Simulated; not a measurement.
The reference is AlAs in the zinc blende structure (space group F-43m, No. 216; a = 5.675 Å).

The change: Ga replaces 66.7 % of the Al, ordered in a cell of 6 atoms (starting symmetry Imm2) and fully relaxed.

The other end (x = 1) is GaAs in the zinc blende structure (space group F-43m, No. 216): 22.65 Å³/atom, gap 0.42 eV.

Levels (PAW): PBEsol (420 eV, no spin-orbit coupling); PBEsol+SOC (420 eV, noncollinear with spin-orbit coupling).

The geometry is relaxed with PBEsol.

| Item | Value |
|---|---|
| PBEsol electron mass | 0.053 mₑ along a, 0.056 mₑ along b, 0.056 mₑ along c (at Γ) |
| PBEsol band gap | 0.89 eV |
| PBEsol gap character | direct at Γ |
| PBEsol valence-band top at Γ | 0.00, 0.00, -0.01 eV |

Q: What does PBEsol+SOC give at this geometry for the electron mass, band gap, gap character and valence-band top at Γ?

A: The electron mass changes from 0.053 mₑ along a, 0.056 mₑ along b, 0.056 mₑ along c (at Γ) to 0.052 mₑ along a, 0.054 mₑ along b, 0.055 mₑ along c (at Γ); the band gap decreases by 0.10 eV (0.89 eV → 0.79 eV); the gap character (in this cell's own zone, which can be folded) remains direct at Γ; the valence-band top at Γ (three highest Kramers pairs, from the VBM) changes from 0.00, 0.00, -0.01 eV to 0.00, -0.01, -0.33 eV.

Single points use the geometry relaxed with PBEsol. The spin-orbit shifts are approximate. These are small ordered cells, not random alloys; other orderings at the same x differ. Masses are band curvatures over ±0.01 Å⁻¹ around the edge. No phonon test of stability was made. k-point labels follow each cell's own Brillouin zone.
